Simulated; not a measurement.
Consider this model of amorphous Al40O60.

```xyz
100
Lattice="10.3354 0.0000 0.0000 0.0000 10.3354 0.0000 0.0000 0.0000 10.3354" Properties=species:S:1:pos:R:3 pbc="T T T"
Al     9.4758     0.0855     0.4130
Al     9.0530     8.4323     8.3861
Al     1.7205     1.7257     9.0235
Al     1.4274     7.1430     7.9512
Al     9.9814     1.9770     3.3253
Al     6.1428     5.5671    10.2615
Al     7.2765     1.7630     8.9738
Al     5.9179     7.7070     8.6429
Al     7.0703     4.5258     7.7636
Al     4.6224     8.0005     3.5447
Al     9.5180     8.9744     2.8392
Al     9.4079     7.7872     5.7000
Al     2.2870     1.4993     4.5351
Al     1.4852     7.1969     3.9935
Al     4.9199     2.1388     2.4237
Al     0.9942    10.1441     6.7342
Al     0.8254     4.8482     1.9923
Al     3.5188     9.1248     5.9219
Al     2.1613     4.6541     6.2305
Al     9.9798     3.0179     7.7145
Al     6.3743     9.0554     6.2680
Al     1.5099     9.4470    10.0190
Al     4.8575     2.7202     9.9881
Al     5.2629     6.1399     5.8639
Al     4.3876    10.2438     8.7139
Al     7.5990     1.1751     1.7029
Al     8.9557     5.4071     9.7511
Al     7.4456     3.8875     1.9256
Al     2.3571     0.8526     1.5291
Al     7.5308     6.6827     4.0841
Al     7.1702     3.8688     4.8406
Al     4.1112     8.2837     0.8781
Al    10.0582     4.6090     4.9887
Al     8.7666     0.8617     6.0838
Al     0.2495     7.1625     0.6362
Al     5.7180     0.8085     4.5978
Al     2.1359     4.3002     9.4543
Al     3.8031     5.0458     1.7017
Al     6.8969     8.4212     1.4581
Al     4.1906     3.4753     4.7391
O      5.8215     2.7303     5.0080
O      0.1110     8.3815     4.2621
O      1.4741     1.4336     2.9521
O      9.5797     9.5672     6.6044
O      1.0195     6.5955     2.3601
O      6.3649     5.9469     8.5641
O      8.7261     3.3880     5.2872
O      7.6897     9.7974     0.8108
O      7.6529     4.9356     0.5432
O      2.2675     4.4962     0.9737
O      8.4129     1.5700     0.0003
O      3.8037     1.7854     1.0932
O      5.0993     9.3549     4.7698
O      6.3061     3.2943     8.7721
O      5.1889     7.5709     6.8807
O      0.4911     4.0345     6.5262
O      8.0465     7.8334     2.7123
O      2.6402     0.1404     8.9363
O      8.4908     2.6307     2.4678
O      8.7652     4.4516     8.2881
O      2.0672     8.5341     7.0375
O      8.4699     1.8438     7.5993
O      7.6377     7.9993     5.4281
O      1.0065     0.9005     0.3108
O      0.7118     3.2707     9.1925
O      1.5253     7.6199     9.7144
O      2.7369     9.4471     1.1184
O      5.5842     1.0592     9.3650
O      3.9633     4.9722     5.8010
O      3.0474     7.9730     4.4137
O      3.2206     2.8912     9.0917
O      7.2020     4.8993     3.3526
O      0.7746     1.3997     7.5395
O     10.0463     7.2420     7.3405
O      6.2143     7.2806     0.2843
O      6.2866     0.9813     2.9208
O      6.1962     2.7496     1.2197
O      4.7231     4.6274     0.2361
O      5.2922     8.8579     2.1141
O      7.2707     8.7343     8.0404
O      4.3025     3.9060     2.9802
O      2.5796     3.0397     5.3533
O     10.1002     9.6229     9.2217
O      9.0668     7.1834     9.7668
O     10.2821     5.3388     0.5348
O      4.5334     8.6035     9.4639
O      4.7457    10.0196     7.0300
O     10.0718     1.2084     4.9310
O      1.3807     5.7848     5.0420
O      4.0268     1.4637     3.9252
O      0.0233     8.8195     1.2726
O      3.8708     6.8012     1.9211
O      9.1064     6.1380     4.8219
O      6.6579     5.0305     6.1248
O      5.6700     6.7362     4.2251
O      9.2825     0.3915     2.4359
O      0.2765     3.8518     3.3334
O      2.3066     0.1025     5.5558
O      2.1934     5.4956     8.0344
O      7.1055     0.3443     5.6818
```

Computed with PBE, scalar-relativistic without spin-orbit coupling (plane waves to 420 eV, PAW).

A CHGNet melt-quench gave the starting glass, which DFT then relaxed. O atoms were pushed apart under 1.9 Å during the dynamics, to hinder bonds among them. The hot cell started wider than the set density and was brought back towards it in steps. It is the lowest in DFT energy of 2 quenches. It is a model cell: composition and starting density were chosen by hand, and all elements were melted together. No dispersion term was used. Its density started from a set value of 3.05 and ended at 3.07 g/cm³. The simulated quench (nominally 100 K/ps over its main leg) is rapid and tends to freeze in more defects than a deposited or slowly cooled glass has. Values belong to this one cell and scatter from quench to quench. The volume was free in the relaxation, at fixed shape. Stress components on the final sampling reach 1.0 GPa.

Neighbours within Al-Al 2.66 Å, Al-O 2.30 Å, O-O 1.58 Å count as bonded. Two cations that share two anions don't count as bonded, nor two that share one unless they lie closer than Al-Al 2.59 Å.

### Question
Give the coordination numbers, mean bond lengths and angles.

### Answer

```
Property                                                           Value
---------------------------------  -------------------------------------
Mean coordination of Al by anions  4.62 (20 with 4, 15 with 5, 5 with 6)
Mean coordination of O              3.08 (2 with 2, 51 with 3, 7 with 4)
Mean Al-O bond                     1.857 Å (spread 0.097 Å, 185 counted)
Bond angle at Al                               mean 107.0°, spread 23.4°
Bond angle at O                                mean 115.1°, spread 18.4°
```

### Question
List the pairs of like atoms that count as bonded by the rules above.

### Answer
There are none by these rules.
